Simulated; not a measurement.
**Input and output of a self-consistent single point for BiOF (P4mm, 6 atoms in the cell) (unnamed code)**

Method of the run: LDA (PW92), default PAW files made with PBE (plane waves; the unnamed code).

Input as run:

Unnamed-code input:
```yaml
crystal:
  lattice:
    - [3.75468000, 0.00000000, 0.00000000]
    - [0.00000000, 3.75468000, 0.00000000]
    - [0.00000000, 0.00000000, 6.21253800]
  atoms:
    - { symbol: Bi, position: [0.00000000, 0.50000000, 0.79848800] }
    - { symbol: Bi, position: [0.50000000, 0.00000000, 0.20956000] }
    - { symbol: O, position: [0.00000000, 0.00000000, 0.00000000] }
    - { symbol: O, position: [0.50000000, 0.50000000, 0.00000000] }
    - { symbol: F, position: [0.50000000, 0.00000000, 0.65019000] }
    - { symbol: F, position: [0.00000000, 0.50000000, 0.34981000] }
basis:
  ecutwfc: 420.0
kpoints:
  mp_grid:
    grid: [7, 7, 4]
hamiltonian:
  xc: lda
  pseudopotentials:
    kind: paw
scf:
  occupations:
    method: fixed
output:
  forces: true
  eigenvalues: true
  stress: true
```

Output, abridged:

```
WARN dft: RAYON_NUM_THREADS=1 ignored (pool sized by the plan → 1); use --threads N
Pseudopotentials: kind: paw
Pseudopotential: Bi, paw, valence charge 15
Pseudopotential: O, paw, valence charge 6
Pseudopotential: F, paw, valence charge 7
Crystal: 6 atoms, lattice volume = 87.582 Å³
Basis set: ecut = 420 eV, 1709 PW (Γ)
Bands: 34, of which v1, the nominal top of the filled ones, is band 28 counted from 1 (27 counted from 0)
Symmetry: 8 space group operations
Space group: P4mm (ITA 99), of the structure as read, at distance tolerance 4.4e-5 Å
k-points: 30 of 196 (time reversal used)
PAW frozen core: Bi, regenerated for the run's functional, and the local potential with it
PAW frozen core: O, regenerated for the run's functional, and the local potential with it
PAW frozen core: F, regenerated for the run's functional, and the local potential with it
Initial density: superposition of atomic densities (neutral atoms: chi_scale 0, normalization atom), corrected by the library's trained network
Initial wavefunctions: pseudopotential atomic-orbital guess
Eigensolver: davidson
Functional: x = slater, c = lda
SCF iter   1: F=—  HF=-26870.191209 eV  |F-HF|=—  |Δ(HF+E_count)|=         —  Δρ=2.02e-2  dr2=2.99e-1  ethr=1.77e-3  ⟨swp⟩=5.1  Hψ=3659  notcnv=0  defer=115
all-band conjugate gradients solve this SCF's bands
preconditioner: auto → Resta (q_TF=auto, 2.532 Å⁻¹)
SCF iter   2: F=—  HF=-26870.121030 eV  |F-HF|=—  |Δ(HF+E_count)|=   7.02e-2  Δρ=6.56e-3  dr2=1.56e-2  ethr=5.33e-4  ⟨swp⟩=2.0  Hψ=1731  notcnv=0  defer=112
SCF iter   3: F=—  HF=-26870.116588 eV  |F-HF|=—  |Δ(HF+E_count)|=   4.44e-3  Δρ=2.04e-3  dr2=2.12e-3  ethr=2.78e-5  ⟨swp⟩=2.0  Hψ=1573  notcnv=0  defer=120
SCF iter   4: F=—  HF=-26870.115933 eV  |F-HF|=—  |Δ(HF+E_count)|=   6.55e-4  Δρ=3.99e-4  dr2=1.10e-4  ethr=3.78e-6  ⟨swp⟩=2.6  Hψ=1764  notcnv=0  defer=120
SCF iter   5: F=—  HF=-26870.115937 eV  |F-HF|=—  |Δ(HF+E_count)|=   3.71e-6  Δρ=3.05e-4  dr2=6.79e-5  ethr=1.97e-7  ⟨swp⟩=2.0  Hψ=1513  notcnv=0  defer=49
SCF iter   6: F=—  HF=-26870.115916 eV  |F-HF|=—  |Δ(HF+E_count)|=   2.10e-5  Δρ=4.13e-5  dr2=1.23e-6  ethr=1.21e-7  ⟨swp⟩=2.0  Hψ=1306  notcnv=0  defer=47
SCF iter   7: F=—  HF=-26870.115916 eV  |F-HF|=—  |Δ(HF+E_count)|=   6.03e-7  Δρ=1.14e-5  dr2=1.27e-7  ethr=2.20e-9  ⟨swp⟩=2.0  Hψ=1458  notcnv=0  defer=47
SCF iter   8: F=-26870.115916 eV  HF=-26870.115916 eV  |F-HF|=1.38e-8  |Δ(HF+E_count)|=   2.86e-8  Δρ=5.82e-6  dr2=2.04e-8  ethr=1.79e-10  ⟨swp⟩=10.9  Hψ=4771  notcnv=0
SCF 1 converged in 8 iterations: F = -26870.115916 eV  dr2 = 2.04e-8
SCF converged after 8 iterations
Free energy (F): -26870.115916 eV
Harris-Foulkes:  -26870.115916 eV  (|F-HF|=1.38e-8)
Internal energy: -26870.115916 eV  (E = F + TS)
E sigma→0 (E₀):  -26870.115916 eV
Fermi energy:    8.357881 eV
--- Per-component energies (eV) ---
  E_band       = -200.957257
  E_kinetic    = 1361.029406
  E_local      = -4531.989200  (includes V_loc(G=0)·N_el)
  E_nonlocal   = 1387.975816
  E_hartree    = 1524.149458
  E_xc         = -603.882670
  E_vxc        = -679.811686  (∫ρ·V_xc dr)
  E_paw        = -21374.287103  (= ΣΔE_a)
  E_vpaw       = -786.470506  (= ΣTr[D̂ρ^β])
  E_aug_tail   = 0.008189  (compensation charges beyond the density's cutoff)
  E_ewald      = -4633.530389
  E_core_change = 0.410577  (= ΣΔE_core)
  E_smearing   = -0.000000  (= −TS)
  E_closure    = -0.000000  (closes the sum)
  Σ components = -26870.115916   (vs F -26870.115916, Δ=0.00e0)
--- Forces (eV/Å), atoms counted from 1 ---
  atom   1  Bi     0.00000000     0.00000000    -0.49683882
  atom   2  Bi    -0.00000000     0.00000000     0.04815726
  atom   3  O     -0.00000000     0.00000000     0.26326575
  atom   4  O      0.00000000     0.00000000     0.26326575
  atom   5  F      0.00000000     0.00000000     0.04126713
  atom   6  F     -0.00000000     0.00000000    -0.11910780
  max |Σ_I F_I| component: 9.27e-6 eV/Å
--- Stress (GPa, compression-positive) ---
       -4.902714       0.000000       0.000000
        0.000000      -4.902714       0.000000
        0.000000       0.000000      -4.576293
  P = ⅓ Tr σ = -4.7939 GPa (-47.939 kbar)
  The stress holds the Pulay correction. Without it, at fixed plane waves, as pw.x and ABINIT print it: P = -5.6128 GPa
--- Band table (eV; the first three rows and the last of 30) ---
  k-point 0: bands = ["-13.3611", "-13.1227", "-13.1001", "-13.0868", "-13.0868", "-13.0398", "-12.9606", "-12.9454", "-12.9454", "-12.9131", "-12.1889", "-11.7760", "-10.0479", "-7.0413", "-1.4581", "1.6560", "3.6522", "3.6522", "5.6069", "6.0320", [...]
  k-point 1: bands = ["-13.3606", "-13.1094", "-13.1006", "-13.0854", "-13.0854", "-13.0397", "-12.9690", "-12.9469", "-12.9469", "-12.9132", "-12.1517", "-11.8168", "-10.0634", "-7.0413", "-1.3775", "1.5837", "3.7050", "3.7050", "5.3791", "5.7489", [...]
  k-point 2: bands = ["-13.3601", "-13.1011", "-13.0935", "-13.0840", "-13.0840", "-13.0396", "-12.9802", "-12.9484", "-12.9484", "-12.9133", "-12.1005", "-11.8714", "-10.0788", "-7.0413", "-1.2931", "1.5093", "3.7637", "3.7637", "5.1929", "5.5748", [...]
  k-point 29: bands = ["-13.3297", "-13.3212", "-13.1838", "-13.0555", "-13.0490", "-13.0235", "-12.9784", "-12.9732", "-12.9348", "-12.9088", "-11.8248", "-11.7316", "-8.1505", "-7.9651", "-1.4685", "-1.2559", "3.3741", "3.4992", "5.1744", [...]
```

The run converged in 8 iterations.

The starting cell comes from a database of computed structures (which also holds hypothetical and non-ambient phases and stackings), without a prior relaxation at this level. Its lattice was rescaled by up to half a per cent. One atom was moved a little off its site on purpose. Spin-orbit coupling is off. With a pressure of about -5 GPa the cell is away from its equilibrium volume at this level. The unnamed code's pressure includes its estimate of the finite-basis (Pulay) stress. Without the estimate this run gives -5.61 GPa.
